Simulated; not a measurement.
Seebeck coefficient (μV/K, mean over directions) of n-type Mg$_{2}$Si (Fm-3m) against carrier density, r2SCAN with spin-orbit coupling, rigid bands. Computed gap 0.44 eV; densities at which minority carriers matter at this gap, or further valleys turn the trend, are left out. Conductivity mass 0.29 mₑ (harmonic mean over directions), N_c = 1.3e19 cm⁻³ at 300 K.

```json
[
 {"electron density": "1e17 cm⁻³", "300 K": "-628"},
 {"electron density": "1e18 cm⁻³", "300 K": "-431"},
 {"electron density": "3e18 cm⁻³", "300 K": "-338"},
 {"electron density": "1e19 cm⁻³", "300 K": "…"},
 {"electron density": "3e19 cm⁻³", "300 K": "-159"},
 {"electron density": "1e20 cm⁻³", "300 K": "…"},
 {"electron density": "3e20 cm⁻³", "300 K": "-62"},
 {"electron density": "1e21 cm⁻³", "300 K": "-42"}
]
```

**Question.** Complete the blanks.

**Answer.** 
- 1e19 cm⁻³, 300 K: -239
- 1e20 cm⁻³, 300 K: -95

Rigid bands with a gap fixed in temperature, one relaxation time for all states, no polarons or phonon drag, and whether or not such doping can be reached.
